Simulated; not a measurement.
## SrO: response to strain

Take SrO in the rock salt structure (space group Fm-3m, No. 225; a = 5.1949 Å) as the base. Axes: x, y, z lie along the cube axes.

Strains are applied to the cell and any free atomic positions relax; under biaxial strain the out-of-plane vector relaxes too.

Computed with an electronic-structure code, PBE, PAW, cutoff 420 eV, spin-orbit coupling left out.

```tsv
biaxial strain, plane normal [111], relaxed out of plane (%)	out-of-plane strain (%)
0	0.00
0.42	-0.25
0.83	-0.50
1.25	-0.76
1.67	-1.03
2.08	?
2.5	-1.54
```

Problem. Fit ε⊥ = −νε + γε² (strains in %) to the rows shown and predict the withheld row.

Solution. Least squares on the printed values gives ν = 0.60 (the biaxial Poisson response) and γ = -0.006 (largest residual 0.01 %); this predicts -1.28 %, and the run gives -1.28 %, in agreement.

Whether these cells are dynamically stable was not tested.
